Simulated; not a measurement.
TiB2: response to strain

The parent structure is TiB2 (space group P6/mmm, No. 191).

```
CELL_PARAMETERS angstrom
      3.01738     0.00000     0.00000
     -1.50869     2.61313     0.00000
      0.00000     0.00000     3.18507
ATOMIC_POSITIONS crystal
  Ti 0.00000 0.00000 0.00000
  B  0.66667 0.33333 0.50000
  B  0.33333 0.66667 0.50000
```

Cartesian axes are those of the cell as printed.

Strains are applied to the cell and any free atomic positions relax.

Computed with PBEsol, no spin-orbit coupling.

Candidates:
(a) uniaxial strain ε_xx = +2.00 %
(b) uniaxial strain ε_xx = +1.00 %
(c) uniaxial strain ε_xx = +0.50 %
(d) uniaxial strain ε_xx = −2.50 %
(e) uniaxial strain ε_xx = −1.50 %

Notes on the quantities. energy relative to the base: free energy F.

### Question
Order them by energy relative to the base, lowest first.

### Answer
(c) uniaxial strain ε_xx = +0.50 % (+0.4 meV/atom), (b) uniaxial strain ε_xx = +1.00 % (+1.7 meV/atom), (e) uniaxial strain ε_xx = −1.50 % (+4.1 meV/atom), (a) uniaxial strain ε_xx = +2.00 % (+6.8 meV/atom), (d) uniaxial strain ε_xx = −2.50 % (+12 meV/atom)

A case with no gap was solved on a k-mesh chosen for an insulator, which is coarse for it. Without a gap, meshes like the base's 13×13×10 leave anisotropic stresses uncertain by several tenths of a GPa, and small strain energies with them. Whether these cells are dynamically stable was not tested. The final runs are not spin-polarised.
